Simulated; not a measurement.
A computed series for W2C: response to strain

Consider W₂C (space group P-3m1, No. 164; relaxed with 0.1 eV smearing).

```xyz
3
Lattice="3.0343 0.0000 0.0000 -1.5172 2.6278 0.0000 0.0000 0.0000 4.6588" Properties=species:S:1:pos:R:3 pbc="T T T"
C      0.0000     0.0000     0.0000
W      0.0000     1.7519     1.1898
W      1.5172     0.8759     3.4690
```

Cartesian axes are those of the cell as printed.

Strains are applied to the cell and any free atomic positions relax; under biaxial strain the out-of-plane vector relaxes too; under stress the whole cell relaxes.

Computed with PBE-D3(BJ) (PAW; 420 eV plane waves; scalar-relativistic without spin-orbit coupling), earlier PAW set.

Notes on the quantities. pressure: mean of the normal stresses, compression positive.

| variant | space group | shortest interatomic distance | pressure |
|---|---|---|---|
| base | P-3m1 (No. 164) | 4.002 bohr | 0.0 GPa |
| biaxial strain −1.35 %, plane normal [001], relaxed out of plane | P-3m1 (No. 164) | 3.994 bohr | 3.8 GPa |
| biaxial strain −0.53 %, plane normal [001], relaxed out of plane | P-3m1 (No. 164) | 3.998 bohr | 1.5 GPa |
| biaxial strain −0.34 %, plane normal [001], relaxed out of plane | P-3m1 (No. 164) | 3.999 bohr | 1.0 GPa |
| biaxial strain +2.11 %, plane normal [001], relaxed out of plane | P-3m1 (No. 164) | 4.024 bohr | -6.2 GPa |
| isotropic strain +1.88 % | P-3m1 (No. 164) | 4.060 bohr | -16.4 GPa |
| isotropic strain +5.35 % | P-3m1 (No. 164) | 4.150 bohr | … |
| uniaxial strain ε_xx = −4.90 % | C2/m (No. 12) | 3.941 bohr | 18.4 GPa |
| uniaxial strain ε_zz = +0.23 % | P-3m1 (No. 164) | 4.005 bohr | -0.8 GPa |
| uniaxial stress, 1 GPa tension along x | C2/m (No. 12) | 4.001 bohr | – |

Question: What belongs in the blanks?

Answer: 
- isotropic strain +5.35 %, pressure: -35.6 GPa

Stability under load was not tested beyond the relaxation. All final runs are without spin polarisation.
